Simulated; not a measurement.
Start of a relaxation of (Si,Ge,Sn) alloy cell Sn7Ge5Si4 (diamond start), prepared with a machine-learned potential:

```
CELL_PARAMETERS angstrom
     -6.06868     6.07506     6.07590
      6.06618    -6.07544     6.07379
      6.07765     6.08441    -6.07628
ATOMIC_POSITIONS crystal
  Sn 0.99661 0.24014 0.75308
  Sn 0.99882 0.50704 0.49873
  Ge 0.00493 0.75801 0.27625
  Sn 0.24499 0.99219 0.73841
  Sn 0.00191 0.01225 0.98910
  Sn 0.25239 0.24176 0.49943
  Si 0.24321 0.49806 0.24238
  Sn 0.49284 0.74229 0.74459
  Sn 0.26366 0.75672 0.00801
  Ge 0.48182 0.99500 0.48414
  Sn 0.50519 0.25519 0.26035
  Sn 0.73666 0.49165 0.73205
  Sn 0.51500 0.51232 0.01071
  Ge 0.75602 0.74799 0.49565
  Sn 0.74523 0.98828 0.25924
  Sn 0.76287 0.26346 0.00515
  Ge 0.25411 0.49818 0.01304
  Si 0.24890 0.74977 0.75138
  Si 0.24999 0.98942 0.49126
  Ge 0.49346 0.24517 0.99780
  Ge 0.25245 0.27225 0.25489
  Si 0.49541 0.49562 0.74973
  Sn 0.50005 0.74735 0.48036
  Ge 0.74612 0.99882 0.00642
  Si 0.50346 0.00567 0.26447
  Ge 0.72688 0.22867 0.72490
  Si 0.75291 0.51602 0.49738
  Sn 0.99581 0.75069 0.01779
  Si 0.76688 0.74945 0.26869
  Si 0.98774 0.98002 0.72640
  Ge 0.00108 0.25225 0.50075
  Ge 0.02258 0.51832 0.25748
```

The numbers are results of PBE (plane waves to 420 eV, PAW), not measurements. Scalar-relativistic, without spin–orbit coupling. Its k-point mesh 3×3×3, Fermi–Dirac width 0.01 eV.

Held fixed: nothing of the cell; free forces relaxed under 0.03 eV/Å.

What does it relax into, and how much energy is released?

The energy falls by 0.299 eV, and the end has space group P1.

```
CELL_PARAMETERS angstrom
     -6.07004     6.07372     6.07793
      6.06889    -6.07951     6.08258
      6.08086     6.09033    -6.08373
ATOMIC_POSITIONS crystal
  Sn 0.99421 0.24173 0.74700
  Sn 0.00249 0.50589 0.50192
  Ge 0.00758 0.75461 0.26917
  Sn 0.24682 0.99417 0.74143
  Sn 0.99877 0.01039 0.99387
  Sn 0.24963 0.24699 0.49747
  Si 0.24356 0.49826 0.24203
  Sn 0.49624 0.74531 0.75163
  Sn 0.26327 0.75354 0.00965
  Ge 0.48853 0.99948 0.48877
  Sn 0.50274 0.25608 0.25457
  Sn 0.73621 0.49194 0.73528
  Sn 0.51009 0.50526 0.01087
  Ge 0.76052 0.74891 0.49630
  Sn 0.75105 0.99529 0.25955
  Sn 0.75097 0.25350 0.99811
  Ge 0.24976 0.49472 0.01134
  Si 0.25121 0.75045 0.75489
  Si 0.25040 0.99131 0.48971
  Ge 0.49756 0.24646 0.99840
  Ge 0.24864 0.26867 0.24859
  Si 0.49497 0.49606 0.75187
  Sn 0.49878 0.74668 0.48359
  Ge 0.74700 0.00090 0.00459
  Si 0.50374 0.00625 0.26418
  Ge 0.73023 0.23377 0.73024
  Si 0.75230 0.51291 0.49759
  Sn 0.99806 0.75110 0.01377
  Si 0.76922 0.75028 0.26702
  Si 0.98912 0.98547 0.73273
  Ge 0.00159 0.25294 0.50272
  Ge 0.01474 0.51070 0.25117
```
